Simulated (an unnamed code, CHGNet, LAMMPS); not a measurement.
**Ladder of methods for the equilibrium lattice constant a of L1₀ (CuAu-type) CoPt**

Reference value: 2.694 Å (measured, temperature not stated, not corrected to a static lattice, P4/mmm two-atom cell, a_fct/√2; as tabulated in Karoui et al. (2013), arXiv:1204.5845).

| level (code) | value (Å) |
|---|---|
| Lennard-Jones jacobson2022 (LAMMPS) | 2.734 |
| CHGNet-r²SCAN | 2.716 |
| LDA (unnamed code) | 2.638 |
| PBE (unnamed code) | 2.694 |
| PBEsol (unnamed code) | [?] |
| rVV10 (unnamed code) | [?] |
| r²SCAN (unnamed code) | 2.675 |
| r²SCAN-D4 (unnamed code) | [?] |

Problem. What belongs in the gaps?

Solution. 
- PBEsol (unnamed code), value (Å): 2.658
- rVV10 (unnamed code), value (Å): 2.721
- r²SCAN-D4 (unnamed code), value (Å): 2.671

Differences against the reference: Lennard-Jones jacobson2022 +1.48 %, CHGNet-r²SCAN +0.82 %, LDA -2.08 %, PBE 0.00 %, PBEsol -1.34 %, rVV10 +1.00 %, r²SCAN -0.71 %, r²SCAN-D4 -0.85 %.

Leaving aside Lennard-Jones jacobson2022 (doubt noted below): The reference's temperature isn't stated, so close values are not ranked against it. Off by more than 1.25 %, or 1.75 % on the side where a correction would as a rule narrow the miss (bounds picked here): LDA (-2.08 %).

The measured value isn't corrected to a static lattice, so vibrations enter the comparison. Spin-polarised runs: LDA (parallel moments), PBE (parallel moments), PBEsol (parallel moments), rVV10 (parallel moments), r²SCAN (parallel moments), r²SCAN-D4 (parallel moments). Density-functional levels without +SOC have no spin–orbit coupling. Lennard-Jones jacobson2022: the pair parameters belong to the elements and are mixed by rule. They were fitted to the pure metals, not to the alloy, and the relaxation kept the tetragonal symmetry. Cutoffs differ between the density-functional levels; the k mesh is 20×20×16 for all of them. The unnamed code's density-functional and Hartree–Fock values are scalar-relativistic unless marked +SOC, with PAW data made under PBE.

Empirical potentials (Lennard-Jones jacobson2022) are fitted to chosen data: where that held the value shown, agreement is built in, and what lay outside the fit can be far off. Machine-learned potentials (CHGNet-r²SCAN) are trained on DFT data: a solid inside that data is no test of them.

Differences are worked out from the printed values.
